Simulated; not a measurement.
**Effect of uniaxial strain ε_zz = +0.50 % on Na**

Take Na in the bcc (W type) structure (space group Im-3m, No. 229; a = 4.1735 Å; relaxed with 0.1 eV smearing) as the base. Axes: x, y, z lie along the cube axes.

The change: the cell is stretched by 0.50 % along z with no lateral relaxation; the atoms relax in the strained cell.

Computed with PBEsol (PAW, without spin-orbit coupling). k-mesh 22×22×22 (Γ-centred); smearing 0.1 eV (Fermi–Dirac).

The volume per atom grows by 0.18 Å³ (36.35 Å³ → 36.53 Å³) and the space group becomes I4/mmm (No. 139) (base: Im-3m (No. 229)). The shortest interatomic distance goes up by 0.006 Å (3.614 Å → 3.620 Å) and the energy hardly moves. The pressure (mean of the normal stresses, compression positive) goes from 0.00 GPa to −0.04 GPa and the band gap remains zero. The stress (xx, yy, zz, yz, xz, xy; compression positive) comes out as (−0.036, −0.036, −0.044, 0.000, 0.000, 0.000) GPa.

Final structure:

```
CELL_PARAMETERS angstrom
     -2.08673     2.08673     2.09717
      2.08673    -2.08673     2.09717
      2.08673     2.08673    -2.09717
ATOMIC_POSITIONS crystal
  Na 0.00000 0.00000 0.00000
```

Cost of the whole job for the changed cell (relaxation, final SCF and bands): around 30 core-seconds (rough).

No phonon test of stability was made.
